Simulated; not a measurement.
Given:

```
CELL_PARAMETERS angstrom
      5.62974     0.00000     0.00000
      0.00000     5.62974     0.00000
      0.00000     0.00000     5.52922
ATOMIC_POSITIONS crystal
  Cs 0.00000 0.00000 0.00000
  Pb 0.50000 0.50000 0.50000
  Cl 0.00000 0.50000 0.50000
  Cl 0.50000 0.00000 0.50000
  Cl 0.50000 0.50000 0.00000
```

All values below come from PBEsol with spin-orbit coupling, rigid bands (plane waves, PAW). Condition of this run: uniaxial stress zz = 1 GPa (compression positive) (the target of the relaxation). Cell: cell and atoms relaxed with PBEsol, then loaded as said. This five-atom perovskite cell has no room for the octahedral tilts of CsPbCl3's low-temperature phases, which widen the gap.

### Question
Predict the conductivity mass (n e² τ/σ) of dilute electrons at 300 K, by direction if it differs.

### Answer
0.156 mₑ.

### Question
What conductivity effective mass do dilute holes have at 300 K?

### Answer
0.142 (x), 0.142 (y), 0.126 (z) mₑ.

### Question
And the band gap?

### Answer
0.56 eV at this level; semilocal functionals usually fall short of the measured gap.

Rigid bands, one relaxation time for all states, no polarons.
